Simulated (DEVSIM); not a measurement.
System: Mo/Ta2O5/n-GaAs capacitor, at 300 K.

| layer (left to right) | material | thickness (nm) | Nd (cm⁻³) |
|---|---|---|---|
| 1 | Ta2O5 | 3.70 | - |
| 2 | GaAs | 18000 | 1.3e15 |

Metal gate on the left, work function 4.6 eV. Fixed charge at the semiconductor interface 0 cm⁻² (in units of +e); no interface traps.

The device is made up for the run: typed textbook-type constants, with dimensions and the other settings drawn at random. Values at 300 K.

```tsv
parameter	Ta2O5	GaAs
gap (eV)	4.4	1.424
affinity (eV)	3.3	4.07
permittivity	24	12.9
Nc (cm⁻³)	-	4.7e17
Nv (cm⁻³)	-	9e18
```

Simulated with DEVSIM: 1D Poisson equation in equilibrium, Boltzmann statistics, complete ionisation; no quantum confinement or tunnelling. Metal contacts follow the ideal Schottky-Mott rule: no Fermi-level pinning, no interface dipoles.

The substrate doping was swept, all else fixed.

```json
[
 {"substrate doping (cm^-3)": "6.5e13", "flat-band voltage (V)": "0.30", "minimum of the low-frequency capacitance (μF/cm²)": "0.00286", "threshold voltage (band bending 2φF) (V)": "-0.59"},
 {"substrate doping (cm^-3)": "1.3e14", "flat-band voltage (V)": "0.32", "minimum of the low-frequency capacitance (μF/cm²)": "0.00394", "threshold voltage (band bending 2φF) (V)": "-0.61"},
 {"substrate doping (cm^-3)": "2.6e14", "flat-band voltage (V)": "0.34", "minimum of the low-frequency capacitance (μF/cm²)": "0.00546", "threshold voltage (band bending 2φF) (V)": "-0.63"},
 {"substrate doping (cm^-3)": "6.5e14", "flat-band voltage (V)": "0.36", "minimum of the low-frequency capacitance (μF/cm²)": "…", "threshold voltage (band bending 2φF) (V)": "…"},
 {"substrate doping (cm^-3)": "1.3e15", "flat-band voltage (V)": "0.38", "minimum of the low-frequency capacitance (μF/cm²)": "0.0118", "threshold voltage (band bending 2φF) (V)": "-0.67"},
 {"substrate doping (cm^-3)": "2.6e15", "flat-band voltage (V)": "0.40", "minimum of the low-frequency capacitance (μF/cm²)": "0.0162", "threshold voltage (band bending 2φF) (V)": "-0.69"}
]
```

### Question
Some entries are withheld; supply them.

### Answer

- 6.5e14, minimum of the low-frequency capacitance (μF/cm²): 0.00847
- 6.5e14, threshold voltage (band bending 2φF) (V): -0.65
